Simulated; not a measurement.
Take ZnS in the wurtzite structure (space group P6_3mc, No. 186; a = 3.8453 Å, c = 6.3052 Å) as the base. Axes: x lies along a and z along c of the hexagonal cell.

The values are results of DFT with PBE, PAW potentials and a 420 eV plane-wave cutoff, scalar-relativistic without spin-orbit coupling, not measurements.

The change: the cell is compressed by 3.00 % along x with no lateral relaxation; the atoms relax in the strained cell.

Problem. What happens to the largest internal atomic displacement?

Solution. The largest internal atomic displacement comes out as 0.029 Å.

Problem. Predict the new hole mass.

Solution. The hole mass is 0.18 mₑ along x, 1.7 mₑ across (at Γ).

The levels and masses belong to the bands next to the band gap. Masses are band curvatures over ±0.01 Å⁻¹ around the edge. Stability against distortions was not tested.
